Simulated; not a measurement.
## Worked sum: formation energy of Nb2BS (P6₃/mmc) from the elements

We look at the formation energy of Nb2BS (P6₃/mmc) from the elements. Reaction: S (Fddd) + B (R-3m) + 2 Nb (bcc) → Nb2BS (P6₃/mmc). A negative value means that the right-hand side lies lower. The value is per atom of the solid.

Nb2BS (P6₃/mmc), 8 atoms in the cell; this is a cell whose start was taken from, or built on, an entry of a structure database, and that this text hasn't matched to a measured one; spin state with PBE: run without spin. Conventional cell: a = 3.321 Å, b = 3.321 Å, c = 11.522 Å, α = 90.00°, β = 90.00°, γ = 120.00°.

Setting: static, neutral cells (PAW) whose structures rest at the PBE+D3(BJ) level. The program runs with its default PAW set. Other levels take these structures. The lattices are those relaxed with PBE+D3(BJ), so at other levels the solids can be strained, which adds to the spread. Larger cells are relaxed from a start prepared with the learned potential CHGNet, on a coarser mesh till forces fall under 0.03 eV/Å, which some starts already meet. A dispersion term (D3(BJ), or D4 for r2SCAN) was computed beside these levels and is taken off wherever the name lacks it. The d electrons get no Hubbard U.

Total energies of the cells in eV, at zero smearing width. They compare only within one column; the weights balance every element.

```
cell             atoms  weight        r2SCAN          RPBE
---------------  -----  ------  ------------  ------------
Nb2BS (P6₃/mmc)      8     +16  -20387.31376  -20368.63229
S (Fddd)            32      −1  -28985.86311  -28976.18923
B (R-3m)            12    −8/3   -1878.62213   -1883.98291
Nb (bcc)             1     −64   -4563.61955   -4559.14999
```

r2SCAN: 16 × (-20387.31376) − (-28985.86311) − 8/3 × (-1878.62213) − 64 × (-4563.61955) = -129.847 eV; dividing by 128 atoms gives -1.01 eV/atom.

RPBE: 16 × (-20368.63229) − (-28976.18923) − 8/3 × (-1883.98291) − 64 × (-4559.14999) = -112.374 eV; dividing by 128 atoms gives -0.88 eV/atom.

What follows from the r2SCAN value: A formula unit of Nb2BS has 4 atoms, so it forms with -1.0144 × 4 = -4.058 eV, or -391.5 kJ/mol at 96.485 kJ/mol per eV.
